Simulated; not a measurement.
## monolayer 1H MoSe2: the defect Mo vacancy

All values below come from PBE, PAW (plane waves to 420 eV). Cell and caveats: 48-site cell; 3×3×1 Γ-centred k-points; start: the Mo site; not converged in cell size.

Neighbours after relaxation, in Å: of the emptied site: Se 2.25, Se 2.31, Se 2.56, Se 2.56, Se 2.66, Se 2.73.

Formation energies E_f are those of the neutral cell. Chemical conditions: Mo-rich (Δμ(Mo) = 0.00 eV; only phases computed here count, gases as isolated molecules at 0 K); Se-rich (Δμ(Mo) = -2.05 eV; only phases computed here count, gases as isolated molecules at 0 K). Reference phases: Mo: bcc Mo.

```tsv
charge	moment (μB)	point group	largest move off a lattice site (Å)	E_f, Mo-rich (eV)	E_f, Se-rich (eV)
0	not spin-polarised	C1	0.32	5.85	3.80
```

Point groups are those of the whole cell at tolerances of 0.03 and 0.1 Å ("near" where only the looser one holds); none is given for unsettled states.

All states together cost about 22 core-hours (a rough figure).
